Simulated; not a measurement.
**Thickness series in ZrN**

Take ZrN in the rock salt structure (space group Fm-3m, No. 225; a = 4.5865 Å) as the base. Axes: x, y, z lie along the cube axes.

Free-standing slabs (2 atom(s) a layer) normal to the z axis with 15 Å of vacuum; in-plane cell held at bulk.

All numbers come from r2SCAN (PAW; 500 eV plane waves; no spin-orbit coupling), earlier PAW set.

Notes on the quantities. excess energy per area of both faces: slab less bulk energy over the cell's area: twice a surface energy; uncertain by up to 0.2 J/m²; layer's space group: with vacuum.

```tsv
change	thickness between the outermost nuclei	excess energy per area of both faces	layer's space group	shortest interatomic distance
base	–	–	–	229.3 pm
1 layer	–	–	P4/mmm (No. 123)	229.3 pm
2 layers	2.33 Å	3.2 J/m²	P4/nmm (No. 129)	223.1 pm
3 layers	4.74 Å	3.1 J/m²	P4/mmm (No. 123)	[?]
4 layers	6.93 Å	3.2 J/m²	P4/nmm (No. 129)	213.3 pm
5 layers	9.29 Å	3.1 J/m²	P4/mmm (No. 123)	217.8 pm
6 layers	11.56 Å	3.1 J/m²	P4/nmm (No. 129)	[?]
7 layers	13.85 Å	3.2 J/m²	P4/mmm (No. 123)	216.1 pm
```

What belongs in the blanks?


- 3 layers, shortest interatomic distance: 215.7 pm
- 6 layers, shortest interatomic distance: 213.5 pm

Slab and bulk use different k-meshes, which limits the precision of the excess energy. Whether these cells are dynamically stable was not tested. All final runs are without spin polarisation. An odd electron count without spin: ZrN.
